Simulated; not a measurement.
```yaml
crystal:
  lattice:
    - [4.23470, 0.00000, 0.00000]
    - [2.11735, 3.66735, 0.00000]
    - [0.00000, 0.00000, 8.43393]
  atoms:
    - { symbol: B, position: [0.75933, 0.84346, 0.77321] }
    - { symbol: B, position: [0.39721, 0.75933, 0.10654] }
    - { symbol: B, position: [0.84346, 0.39721, 0.43987] }
    - { symbol: B, position: [0.60279, 0.15654, 0.22679] }
    - { symbol: B, position: [0.15654, 0.24067, 0.89346] }
    - { symbol: B, position: [0.24067, 0.60279, 0.56013] }
    - { symbol: O, position: [0.16554, 0.39621, 0.45843] }
    - { symbol: O, position: [0.43824, 0.16554, 0.79177] }
    - { symbol: O, position: [0.39621, 0.43824, 0.12510] }
    - { symbol: O, position: [0.56176, 0.60379, 0.54157] }
    - { symbol: O, position: [0.60379, 0.83446, 0.20823] }
    - { symbol: O, position: [0.83446, 0.56176, 0.87490] }
    - { symbol: O, position: [0.00000, 0.84696, 0.66667] }
    - { symbol: O, position: [0.15304, 0.00000, 0.00000] }
    - { symbol: O, position: [0.84696, 0.15304, 0.33333] }
```

No spin polarisation.

Computed with plane-wave PAW DFT at the PBEsol level (unnamed code 420 eV), spin-orbit coupling left out. Γ-centred 7×7×4 mesh, Fermi–Dirac width 0.05 eV.

Question: Predict the mean in-plane stress (compression positive).

Answer: +6.0 GPa.

Question: Estimate the space group.

Answer: P3_121 (No. 152).

The cells carry an imposed strain or load. No phonon test of stability was made. The cell was made from B2O3 (space group P3_121, No. 152) by this change: biaxial strain −2.63 %, plane normal [001], relaxed out of plane.
